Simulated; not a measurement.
Defect: interstitial Mg in rutile TiO2, charge state +2. The step: one Mg atom jumps by itself; the atom moves 1.46 Å along (0.00, 0.00, -0.49) of the unit cell; the moving atom starts with neighbours 2 O at 1.89, 4 O at 2.10 Å and ends with 2 O at 1.90, 3 O at 2.09, O at 2.10 Å. DFT values are from the program (plane-wave PAW, 420 eV unless said) in a cell of 72 host sites, spin-restricted, static, with no finite-size correction. The charge state is imposed; whether it is stable for some Fermi level was not computed. The two sites are equivalent in ideal rutile, but the atoms around them relaxed into different distortions: in the PBE band the end lies 0.05 eV below the start, and the backward barrier is 0.31 eV. The forward barriers thus start from a state that is not the lowest. Sites that were not tried may lie lower. For the PBE band: the saddle point's order was not checked, and it lies on a symmetry element of the cell, where a band can be held.

| Level | Forward barrier (eV) | Cost of the band or of the saddle's single point |
|---|---|---|
| CHGNet universal potential (has no charge state), its own band | 0.25 | - |
| PBE, one k-point at (0.250, 0.250, 0.250), band relaxed | 0.25 | about 22 core-minutes (a rough figure) |
| PBE, a 2×2×2 k-point mesh shifted by half a step, same geometries | 0.28 | very roughly 100 core-seconds |
| r2SCAN at 500 eV, one k-point at (0.250, 0.250, 0.250), same geometries | ___ | around 70 core-seconds (rough) |

Task: Some entries are withheld; supply them.

Result: 
- r2SCAN at 500 eV, one k-point at (0.250, 0.250, 0.250), same geometries, Forward barrier (eV): 0.29

The program is a quantum-chemistry and plane-wave code.
